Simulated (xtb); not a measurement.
xtb 6.7.1, GFN2-xTB: Fe(Br)(hfac)(NH3)2, charge 0, multiplicity 5, 24 atoms. The geometry is a generated start, not checked to be a minimum at this level.

- method = GFN2-xTB
- --acc = 1 (default)
- --etemp (K) = 300 (default)
- detailed input (--input) = none: ANC optimiser, Lindh (1995) Hessian, microcycle=20, maxdispl=1.0, hlow=0.01 (default)
- basis functions = 87
- valence electrons = 106

```xyz
24

Fe     1.4018     0.1886    -1.0083
Br     2.2717     2.0571    -1.8719
F      0.4566     0.9594     3.6527
C     -0.5782     0.2943     3.1255
F     -1.6914     0.8198     3.6450
F     -0.4969    -0.9685     3.5846
C     -0.5304     0.3037     1.5818
C     -1.7172     0.5725     0.9031
C     -1.7486     0.5415    -0.4967
C     -3.1083     0.9324    -1.1218
F     -3.0865     0.8707    -2.4529
F     -4.0929     0.1158    -0.7058
F     -3.4780     2.1763    -0.7834
O     -0.8347     0.2332    -1.2795
O      0.5887     0.0440     1.0918
H     -2.6089     0.8262     1.4489
N      3.3136    -0.6293     0.2748
H      2.9046    -0.9630     1.1408
H      3.8522     0.2016     0.4987
H      3.9615    -1.3304    -0.0620
N      1.3541    -1.6179    -2.5993
H      0.5695    -2.2079    -2.3417
H      2.1645    -2.2132    -2.7231
H      1.1333    -1.2068    -3.5012
```

Charge 0 and multiplicity 5 are set for this test and not shown to be the ground state. GFN-xTB has no spin term: --uhf 4 sets the occupations alone.

The structure is relaxed from this start with --opt LEVEL for the levels crude, sloppy, loose, lax, normal, tight, vtight, extreme, once each. Up to the end of the extreme run atoms move by at most 1.6 Å along an axis.

Problem. What is the loosest level that ends within 5 meV of the extreme run, and how many cycles does it take?

Solution. normal: 79 cycles against 94, ending 0.30 meV above.

| level | cycles | energy above the extreme run (meV) | gradient norm (eV/Å) |
|---|---|---|---|
| crude | 1 | 63 | 0.078 |
| sloppy | 1 | 63 | 0.078 |
| loose | 1 | 63 | 0.078 |
| lax | 1 | 63 | 0.078 |
| normal | 79 | 0.30 | 0.044 |
| tight | 85 | 0.11 | 0.0097 |
| vtight | 94 | under 0.01 | 0.0017 |
| extreme | 94 | — | 0.0017 |
